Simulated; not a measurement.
**MgS under a change: biaxial strain −4.53 %, plane normal [001], relaxed out of plane**

Take MgS in the rock salt structure (space group Fm-3m, No. 225; a = 5.230 Å) as the base. Axes: x, y, z lie along the cube axes.

Modification: biaxial strain −4.53 %, plane normal [001], relaxed out of plane (Cartesian); in-plane vectors clamped, the third vector and the atoms free.

Level of theory: plane-wave PAW DFT at the PBE level (unnamed code 420 eV), without spin-orbit coupling, earlier PAW set. Settings: 11×11×11 k-points, 0.05 eV Fermi–Dirac smearing.

The volume per atom shrinks by 1.094 Å³ to 16.78 Å³ and the space group becomes I4/mmm (No. 139) (base: Fm-3m (No. 225)). The shortest interatomic distance decreases by 11.85 pm to 249.6 pm and the energy goes up by 43 meV/atom. The pressure (mean of the normal stresses, compression positive) goes from zero to 6.34 GPa and the band gap shrinks by 0.13 eV to 2.63 eV. The gap character amounts to indirect, Γ → X and the electron mass goes from 0.52 mₑ along k, 0.29 mₑ across (at X) to 0.50 mₑ along k, 0.31 mₑ across (at X). The hole mass is 0.23 mₑ out of plane, 1.0 mₑ in plane (at Γ) and the valence-band top at Γ (three highest levels, from the VBM) changes from 0.00, 0.00, 0.00 eV to 0.00, -0.27, -0.27 eV. The valley order (the lowest conduction-band minima on the path, energy above the VBM, named in the base's zone) changes from X along ⟨100⟩ 2.76 eV; Γ 3.60 eV to X along [100] 2.63 eV; X along [001] 3.09 eV; Γ 3.93 eV and the out-of-plane strain comes out as +3.00 %. The ratio −ε⊥/ε∥ is 0.66 and the mean in-plane stress (compression positive) comes out as +9.5 GPa.

Final structure (turned so that z lies along the plane normal):

```xyz
2
Lattice="3.5304 0.0000 0.0000 0.0000 3.5304 0.0000 1.7652 -1.7652 2.6933" Properties=species:S:1:pos:R:3 pbc="T T T"
S      0.0000     0.0000     0.0000
Mg     1.7652     1.7652     0.0000
```

Effective masses come from finite differences of ±0.01 Å⁻¹. Along k means along the line from Γ to the band edge. Whether these cells are dynamically stable was not tested. Labels are those of the standard path for the cell's own space group.
